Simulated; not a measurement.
MoP, response to strain

Base system: MoP (space group P-6m2, No. 187; a = 3.242 Å, c = 3.194 Å; relaxed with 0.1 eV smearing). Axes: x lies along a and z along c of the hexagonal cell.

Strains are applied to the cell and any free atomic positions relax; under biaxial strain the out-of-plane vector relaxes too; under stress the whole cell relaxes.

Calculations: PBE, PAW, 420 eV (no spin-orbit coupling).

Notes on the quantities. energy relative to the base: free energy F.

| variant | volume per atom | energy relative to the base |
|---|---|---|
| base | 14.54 Å³ | 0 meV/atom |
| biaxial strain −3.12 %, plane normal [001], relaxed out of plane | 13.93 Å³ | – |
| biaxial strain −1.54 %, plane normal [001], relaxed out of plane | ? | – |
| isotropic strain −1.95 % | 13.71 Å³ | +37 meV/atom |
| uniaxial strain ε_xx = −1.94 % | 14.26 Å³ | +6.0 meV/atom |
| uniaxial strain ε_xx = +3.03 % | 14.98 Å³ | +13 meV/atom |
| uniaxial strain ε_yy = +2.36 % | 14.88 Å³ | +8.2 meV/atom |
| uniaxial strain ε_yy = +3.44 % | 15.04 Å³ | +17 meV/atom |
| tensor shear ε_xz = +3.91 % | 14.52 Å³ | +46 meV/atom |
| uniaxial stress, 5 GPa tension along x | 14.68 Å³ | +4.5 meV/atom |

Complete the table.


- biaxial strain −1.54 %, plane normal [001], relaxed out of plane, volume per atom: 14.24 Å³

Stability under load was not tested beyond the relaxation. All final runs are without spin polarisation. An odd electron count without spin: MoP.
